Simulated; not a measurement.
Start of a relaxation of (GaP)7/(BeTe)5 zinc blende (110) superlattice on BeTe:

```xyz
24
Lattice="4.0051 0.0000 0.0000 0.0000 5.6632 0.0000 0.0000 0.0000 23.3993" Properties=species:S:1:pos:R:3 pbc="T T T"
Ga     0.0000     0.0000     0.0000
P      2.0026     1.4158     0.0000
Ga     2.0026     2.8316     1.9124
P      0.0000     4.2474     1.9124
Ga     0.0000     0.0000     3.8247
P      2.0026     1.4158     3.8247
Ga     2.0026     2.8316     5.7370
P      0.0000     4.2474     5.7370
Ga     0.0000     0.0000     7.6494
P      2.0026     1.4158     7.6494
Ga     2.0026     2.8316     9.5617
P      0.0000     4.2474     9.5617
Ga     0.0000     0.0000    11.4741
P      2.0026     1.4158    11.4741
Be     2.0026     2.8316    13.4316
Te     0.0000     4.2474    13.4316
Be     0.0000     0.0000    15.4341
Te     2.0026     1.4158    15.4341
Be     2.0026     2.8316    17.4367
Te     0.0000     4.2474    17.4367
Be     0.0000     0.0000    19.4393
Te     2.0026     1.4158    19.4393
Be     2.0026     2.8316    21.4418
Te     0.0000     4.2474    21.4418
```

Calculation: PBE (plane waves to 420 eV, PAW). No spin–orbit coupling. Its k-point mesh 6×4×1, Fermi–Dirac width 0.01 eV.

Held fixed: cell quantities a, b, angles; free forces relaxed under 0.02 eV/Å.

What does it relax into, and how much energy is released?

The energy falls by 1.071 eV, and the end has space group Pmm2, which the start had and the run cannot lower.

```xyz
24
Lattice="4.0051 0.0000 0.0000 0.0000 5.6632 0.0000 0.0000 0.0000 23.4681" Properties=species:S:1:pos:R:3 pbc="T T T"
Ga     0.0000     0.1626     0.0945
P      2.0026     1.5028    -0.0737
Ga     2.0026     2.9133     1.8785
P      0.0000     4.3031     1.9272
Ga     0.0000     0.0878     3.8410
P      2.0026     1.4806     3.8208
Ga     2.0026     2.9160     5.7539
P      0.0000     4.3071     5.7539
Ga     0.0000     0.0878     7.6668
P      2.0026     1.4806     7.6870
Ga     2.0026     2.9133     9.6293
P      0.0000     4.3031     9.5806
Ga     0.0000     0.1626    11.4134
P      2.0026     1.5028    11.5816
Be     2.0026     2.6770    13.3877
Te     0.0000     4.1191    13.5236
Be     0.0000    -0.1070    15.5019
Te     2.0026     1.3082    15.4672
Be     2.0026     2.7167    17.4880
Te     0.0000     4.1337    17.4880
Be     0.0000    -0.1070    19.4741
Te     2.0026     1.3082    19.5087
Be     2.0026     2.6770    21.5883
Te     0.0000     4.1191    21.4524
```
